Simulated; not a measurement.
## diamond: the defect Na interstitial

These are PBE, PAW (plane waves to 420 eV) values and carry that method's errors. Cell: 64 sites, 2×2×2; final energies on a 2×2×2 shifted mesh. Site at the start: void with 4C nearest. Charged cells carry a point-charge image correction with potential alignment at far atoms. Dielectric constants: PBE linear response of the host. Host gap at this level: 4.13 eV. A cell of this size leaves errors of a few tenths of an eV. Levels are measured in PBE's own, too narrow, gap. Spin–orbit coupling is left out. Each state is the lowest found from its start.

Formation energies E_f are given with the Fermi level at the valence-band maximum. Chemical conditions: host crystal and elements as references (Δμ(Na) = 0.00 eV; Na taken from its element, since no compound that bounds it was computed at this level; only phases computed here count, gases as isolated molecules at 0 K). Reference phases: Na: bcc Na.

The name describes the start; the neighbours show where the added atom ended.

```tsv
charge	moment (μB)	point group	largest move off a lattice site (Å)	neighbours of the added atom at the end (Å)	image correction with alignment (eV)	E_f, host crystal and elements as references (eV)
+1	not spin-polarised	Td	0.18	C 1.73, C 1.73, C 1.73, C 1.73	0.76	15.33
0	1.0	Cs	0.39	C 1.73, C 1.73, C 1.78, C 1.78, C 1.87, C 1.91, C 1.91, C 1.92 (the shell may go on)	0.00	18.61
```

Point groups are those of the whole cell at tolerances of 0.03 and 0.1 Å ("near" where only the looser one holds); none is given for unsettled states.

Transition levels above the valence-band maximum: ε(+1/0) = 3.28 eV. On the lower envelope of the bound states, inside the gap: (+1/0) at 3.28 eV.
